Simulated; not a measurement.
```
CELL_PARAMETERS angstrom
      5.05438    -4.02364    -0.00519
      5.05337     4.02237     0.00457
     -0.00049     0.00987     8.13270
ATOMIC_POSITIONS crystal
  Ru 0.81167 0.18887 0.31639
  Fe 0.19072 0.80967 0.68605
  Ru 0.68804 0.31171 0.81772
  Ru 0.31068 0.68870 0.18127
  Fe 0.71709 0.71657 0.99820
  Ru 0.28561 0.28523 0.99848
  Ru 0.78452 0.78637 0.50108
  Ru 0.21320 0.21469 0.50117
  Si 0.57376 0.68060 0.72994
  Si 0.42489 0.32164 0.27525
  Si 0.92026 0.82123 0.21941
  Si 0.07982 0.16739 0.77475
  Si 0.67807 0.57936 0.26866
  Si 0.31869 0.43194 0.72404
  Si 0.83014 0.91689 0.77822
  Si 0.17780 0.07554 0.22364
  Si 0.84923 0.40551 0.55750
  Si 0.15006 0.60023 0.45035
  Si 0.65091 0.08689 0.05368
  Si 0.35716 0.90040 0.94132
  Si 0.40023 0.84884 0.45059
  Si 0.59466 0.15035 0.55743
  Si 0.09024 0.65199 0.94098
  Si 0.90255 0.35939 0.05389
```

Levels used, each named beside its values: PBE (plane waves to 420 eV, PAW); HSE06 (plane waves to 420 eV, PAW). Geometries and values that name no level are of the first. No spin–orbit coupling; the runs are not spin-polarised; PBE gaps are too small against experiment. Its k-point mesh 4×4×3, Fermi–Dirac width 0.01 eV. HSE06 ran on meshes of its own (3×3×2); its edges and gaps are taken over the mesh and over extra points off it, mostly where PBE has its edges.

Q: Give the composition and order of this alloy cell, and its volume, bond lengths and gap.

A: A 24-atom cell of (Fe,Ru)Si2 started in the beta-FeSi2 type structure, site fractions Fe 0.250, Ru 0.750, short-range order -0.33 among the nearest mixed sites of the first mixed sublattice (0 is random, a negative value favours unlike neighbours), space group P1 at the end.
```
Quantity                                                                                         Result
---------------------------------------------------------  --------------------------------------------
volume per atom                                                                                13.78 Å³
Ru–Si bonds (within 1.22 times the sum of covalent radii)  2.469 Å on average, from 2.425 to 2.544 (48)
Fe–Si bonds (within 1.22 times the sum of covalent radii)  2.410 Å on average, from 2.374 to 2.467 (16)
PBE gap over the mesh and a search of the zone                                                  0.53 eV
HSE06 gap over the 3×3×2 mesh and points off it                                                 1.21 eV
```
